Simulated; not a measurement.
Take BeSe in the zinc blende structure (space group F-43m, No. 216) as the base.

```
CELL_PARAMETERS angstrom
      0.00000     2.58878     2.58878
      2.58878     0.00000     2.58878
      2.58878     2.58878     0.00000
ATOMIC_POSITIONS crystal
  Be 0.00000 0.00000 0.00000
  Se 0.25000 0.25000 0.25000
```

Cartesian axes are those of the cell as printed.

Calculations: plane-wave PAW DFT at the PBE level (unnamed code 420 eV), without spin-orbit coupling.

For the base:

The band gap comes out as 2.67 eV. The volume per atom comes out as 17.35 Å³ and the smallest direct gap is 4.22 eV.

The change: compressive biaxial strain of 2.50 % in the plane normal to [001], as in epitaxy on a mismatched substrate; the out-of-plane cell vector and the atoms relax.

Problem. What does the calculation give for the band gap, volume per atom and smallest direct gap after the change?

Solution. The band gap drops by 0.25 eV (2.67 eV → 2.42 eV); the volume per atom shrinks by 0.545 Å³, from 17.35 Å³ to 16.80 Å³; the smallest direct gap goes up by 0.14 eV (4.22 eV → 4.36 eV).

Stability against distortions was not tested.
